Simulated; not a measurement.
Surface: C(111) 1x1 surface, 12 top atoms, 3 bilayers, bottom bilayer H-capped and fixed, every top atom capped by H; cell 7.5 x 8.7 Å; two neighbouring H replaced by OH; about 5 Å thick over the host's atoms, 36 atoms held. Level of theory: PBE-D3(BJ) (plane waves to 420 eV, PAW). k mesh 2 x 1 x 1. The slab states were run without spin polarisation. No Hubbard U. Slab thickness, cell and mesh are as stated and are not converged limits. Barriers come from a climbing-image nudged elastic band between relaxed ends, or a saddle search from its top (force threshold 0.05 eV/Å), without zero-point or thermal terms. The saddle order is not shown. The ends were relaxed from one prepared geometry each.

Consider this step: the surface fragment of DMZ exchanges a second ligand with a neighbouring O-H group, starting from the surface left by an earlier step (DMZ exchanges a ligand with a surface O-H group and alkane forms), after CH4 has left.

Start:

```csv
atom,x (Å),y (Å),z (Å)
C(1),1.254,2.164,6.720
C(2),1.259,0.715,6.218
C(3),-0.004,2.903,6.227
H(14),-0.029,-0.061,7.809
H(29),-0.046,4.377,7.813
C(34),2.520,2.906,6.256
H(45),2.527,-0.019,7.811
H(46),3.800,2.168,7.823
H(77),-1.294,2.182,7.814
O(94),2.639,4.484,8.171
O(96),1.259,2.112,8.184
H(97),0.594,1.452,8.449
Zn(a0),1.503,3.869,9.450
C(a5),0.590,3.665,11.129
H(a6),0.855,4.460,11.837
H(a7),-0.498,3.691,10.979
H(a8),0.846,2.700,11.590
```

End:

```csv
atom,x (Å),y (Å),z (Å)
C(1),1.234,2.134,6.765
C(2),1.253,0.707,6.209
C(3),-0.007,2.895,6.232
H(14),0.001,-0.019,7.799
H(29),-0.066,4.392,7.814
C(34),2.514,2.902,6.285
H(45),2.505,-0.010,7.806
H(46),3.820,2.148,7.832
H(77),-1.272,2.168,7.813
O(94),2.678,4.603,8.194
O(96),1.119,1.917,8.191
H(97),0.331,2.695,10.801
Zn(a0),1.517,3.482,8.976
C(a5),0.244,3.703,11.236
H(a6),1.017,4.413,10.882
H(a7),-0.740,4.113,10.993
H(a8),0.380,3.617,12.320
```

Question: Give the geometry at the top of the path.

Answer: 
```
atom    x (Å)  y (Å)  z (Å)
------  -----  -----  -----
C(1)     1.24   2.14   6.75
C(2)     1.25   0.71   6.21
C(3)    -0.01   2.90   6.23
H(14)    0.00  -0.02   7.80
H(29)   -0.07   4.39   7.81
C(34)    2.51   2.90   6.27
H(45)    2.51  -0.01   7.81
H(46)    3.81   2.16   7.83
H(77)   -1.29   2.17   7.81
O(94)    2.68   4.58   8.19
O(96)    1.22   2.01   8.18
H(97)    0.35   2.30   9.17
Zn(a0)   1.47   3.67   9.16
C(a5)   -0.06   2.81  10.37
H(a6)   -0.27   3.84  10.70
H(a7)   -1.06   2.42  10.13
H(a8)    0.36   2.24  11.20
```
It lies 1.84 eV over the start.

Here DMZ is dimethylzinc.
